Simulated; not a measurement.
Step 1 of the relaxation of S vacancy in kesterite Cu2ZnSnS4, charge 0: positions (Å) and forces (eV/Å). These are PBE, PAW (plane waves to 420 eV) values and carry that method's errors. 2×2×2 shifted k-points, no spin polarisation. The relaxation began from host sites, with small random moves.

```
63
Lattice="10.9380 0.0000 0.0000 0.0000 10.9380 0.0000 0.0000 0.0000 10.9304" Properties=species:S:1:pos:R:3:forces:R:3 pbc="T T T"
Cu     0.0062     0.0017    -0.0063    0.0582    0.0246   -0.0125
Cu    -0.0081     2.6930     2.7752   -0.3274   -0.2447    0.1745
Cu     2.7268     0.0036     8.1949    0.0454    0.0187    0.0435
Cu     2.7307     2.7265     5.4669   -0.0470   -0.0212   -0.0079
Zn    -0.0077     2.7314     8.1944    0.1686   -0.1403    0.0766
Zn     2.7359     0.0015     2.7238    0.1892    0.0502   -0.1324
Sn    -0.0089     0.0010     5.4655   -0.2011   -0.3284    0.3233
Sn     2.6946     2.7686    -0.0291   -0.8604    1.0126    1.6073
S      1.3273     1.2717     9.5144   -0.1581   -0.3324   -0.5885
S      1.3783     1.4076     4.0610    0.4752    0.5124   -0.3050
S      1.4547     4.0545     6.8707    0.0255   -0.0362    0.0300
S      4.0094     1.4189     6.8743    0.0109   -0.0828    0.0208
S      4.0309     3.9662     4.0238    0.0615    0.2116    0.0690
S      4.1548     4.1910     9.5208    0.4840   -0.0993   -0.6618
S      4.1904     1.3153     1.4203    0.1230   -0.2748   -0.2025
Cu     0.0235     5.4991     0.0463   -0.1551    0.0621   -0.7298
Cu    -0.0059     8.2080     2.7377   -0.0047    0.0080   -0.0190
Cu     2.7317     5.4740     8.1909    0.1089   -0.1613   -0.0014
Cu     2.7257     8.2054     5.4657    0.0140   -0.0111    0.0417
Zn    -0.0016     8.2001     8.2060   -0.0278    0.0822   -0.0279
Zn     2.7213     5.4113     2.7227    0.0580    0.2505    0.0945
Sn     0.0084     5.4658     5.4661   -0.4048   -0.3116    0.2110
Sn     2.7289     8.1975    -0.0037   -0.0374    0.4099   -0.0046
S      1.2793     9.6247     1.4165   -0.0533   -0.1705   -0.0247
S      1.3733     6.7616     9.4885   -0.3155   -0.3658    0.2536
S      1.3725     6.9051     4.0911    0.4405    0.0741   -0.6728
S      1.4618     9.5216     6.8849   -0.0990    0.0005   -0.1358
S      4.0052     6.8795     6.8759    0.1040    0.0503   -0.0287
S      4.0506     9.4781     4.0565   -0.0258   -0.0442   -0.0506
S      4.1498     9.6600     9.5248   -0.0171   -0.0367   -0.0645
S      4.1426     6.7725     1.3827    0.1611   -0.1869    0.3195
Cu     5.4612     0.0029    -0.0035   -0.0460    0.0739    0.0725
Cu     5.4663     2.7259     2.7329   -0.0288   -0.0040   -0.1077
Cu     8.2003     0.0011     8.1895    0.0090   -0.0182    0.0592
Cu     8.2080     2.7378     5.4581    0.0367    0.0007   -0.0081
Zn     5.4744     2.7273     8.1979   -0.1434    0.2111    0.0968
Zn     8.2044    -0.0083     2.7360    0.0199    0.1230   -0.0496
Sn     5.4617    -0.0036     5.4689    0.0600    0.1037   -0.1028
Sn     8.1973     2.7316     0.0059    0.0832    0.3206   -0.3031
S      6.7432     4.1469     1.4064    0.0171    0.0458    0.1187
S      6.7963     1.2857     9.5141    0.0118   -0.1410    0.0265
S      6.8854     1.4599     4.0440   -0.0091   -0.0996    0.0549
S      6.9307     4.0568     6.8726    0.1348   -0.0416   -0.0661
S      9.4801     1.4040     6.8809   -0.0355    0.0819   -0.0887
S      9.5315     4.0179     3.9915    0.3001    0.0537    0.2010
S      9.6141     4.2080     9.4590    0.1900   -0.1976    0.6614
S      9.6920     1.3625     1.3845    0.0514   -0.1876    0.1479
Cu     5.4758     5.4637     0.0026   -0.0681   -0.0553   -0.0133
Cu     5.4656     8.1957     2.7296   -0.0589   -0.0077   -0.0339
Cu     8.2003     5.4706     8.2061   -0.0808    0.0664   -0.0722
Cu     8.2087     8.1963     5.4640   -0.0220    0.0010    0.0237
Zn     5.4738     8.2087     8.2034   -0.0416   -0.0137   -0.0199
Zn     8.2080     5.4766     2.7308   -0.0785    0.0111   -0.1487
Sn     5.4746     5.4715     5.4718   -0.2471   -0.1433   -0.1235
Sn     8.2014     8.1957     0.0040    0.1066   -0.0168   -0.1300
S      6.7454     9.6090     1.4092    0.0449   -0.0207    0.0034
S      6.7865     6.7416     9.5211   -0.0002    0.0594   -0.0188
S      6.8779     6.9195     4.0447    0.0426    0.0364   -0.0468
S      6.9273     9.5316     6.8734   -0.0086   -0.0905    0.0446
S      9.4876     6.8796     6.8864   -0.0183    0.0023   -0.0954
S      9.5167     9.4842     4.0513    0.0294   -0.0700   -0.0506
S      9.6216     9.6597     9.5233   -0.0660   -0.0321   -0.0089
S      9.6977     6.7527     1.3885    0.0216    0.0293    0.3825
```

The cell's energy here lies 1.13 eV above the relaxed end, reached after 10 steps.
